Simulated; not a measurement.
```xyz
16
Lattice="6.2419 0.0109 -0.0059 0.0094 5.3804 0.0106 -0.0048 0.0099 5.0637" Properties=species:S:1:pos:R:3 pbc="T T T"
Al     0.0023     1.8027    -0.0362
Al     3.1357     1.7981    -0.0056
Al     1.5718     4.4864    -0.0029
Si     4.6878     4.4831    -0.0710
Al     1.5519     0.8795     2.5991
Si     4.6918     0.9279     2.5400
Si     3.1420     3.5925     2.5583
Si    -0.0208     3.5836     2.5532
C     -0.0643     1.8155     1.9643
N      3.1770     1.8218     1.9803
N      1.5900     4.3841     1.9683
C      4.6534     4.5448     1.8501
N      1.5885     0.9184     4.4981
N      4.6535     0.8399     4.3642
C      3.1832     3.6302     4.3878
C     -0.0505     3.6695     4.3877
```

The mixing enthalpy is taken against the end members in the wurtzite type (which need not be the stable form of CSi), relaxed in the same cell and mesh.

Values marked by level come from PBE (plane waves to 420 eV, PAW); HSE06 (plane waves to 420 eV, PAW). Geometries and values that name no level are of the first. Scalar-relativistic, without spin–orbit coupling; PBE gaps are too small against experiment. Its k-point mesh 3×4×4, Fermi–Dirac width 0.01 eV. HSE06 ran on meshes of its own (2×3×3); its edges and gaps are taken over the mesh and over extra points off it, mostly where PBE has its edges.

Q: Give the composition and order of this alloy cell, and its volume, bond lengths, mixing enthalpy and gap.

A: A 16-atom cell of (Al,Si)(N,C) started in the wurtzite structure, site fractions Al 0.500, Si 0.500, N 0.500, C 0.500, short-range order 0.00 among the nearest Al/Si sites and −0.17 among the nearest N/C sites (0 is random, a negative value favours unlike neighbours), space group P1 at the end.
```
Property                                                                                          Result
----------------------------------------------------------  --------------------------------------------
volume per atom                                                                                 10.63 Å³
Al–N bonds (within 1.22 times the sum of covalent radii)    1.938 Å on average, from 1.867 to 1.986 (10)
C–Si bonds (within 1.22 times the sum of covalent radii)    1.872 Å on average, from 1.819 to 1.961 (10)
Al–C bonds (within 1.22 times the sum of covalent radii)     1.962 Å on average, from 1.937 to 2.002 (6)
N–Si bonds (within 1.22 times the sum of covalent radii)     1.850 Å on average, from 1.827 to 1.891 (6)
mixing enthalpy per site of the first mixed sublattice                                           235 meV
departure of the mean lattice parameter from Vegard's line                                        +0.2 %
PBE gap over the mesh and listed points off it                                                   2.89 eV
HSE06 gap (2×3×3 mesh)                                                                           3.95 eV
```
